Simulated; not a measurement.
The parent structure is BAs in the zinc blende structure (space group F-43m, No. 216; a = 4.7839 Å).

Method: r2SCAN, no SOC.

Base values:

- Smallest direct gap: 3.44 eV
- Pressure: 0.00 GPa
- Hole mass: 0.21, 0.22, 0.22 mₑ (at Γ)
- Band gap: 1.38 eV

Modification: every lattice vector is shortened by 0.50 %; the atoms relax in the strained cell.

Problem. What happens to the energy relative to the base?

Solution. The energy goes up by 1.4 meV/atom.

Problem. Predict the new smallest direct gap.

Solution. The smallest direct gap goes up by 0.017 eV to 3.45 eV.

Problem. Estimate the effect on the pressure.

Solution. The pressure goes from zero to 2.19 GPa.

Problem. What happens to the hole mass?

Solution. The hole mass (degenerate bands, along [100]) becomes 0.22 mₑ (at Γ) (base: 0.21, 0.22, 0.22 mₑ (at Γ)).

Problem. Predict the new band gap.

Solution. The band gap drops by 0.02 eV, from 1.38 eV to 1.36 eV.

Effective masses come from finite differences of ±0.01 Å⁻¹. Whether these cells are dynamically stable was not tested.
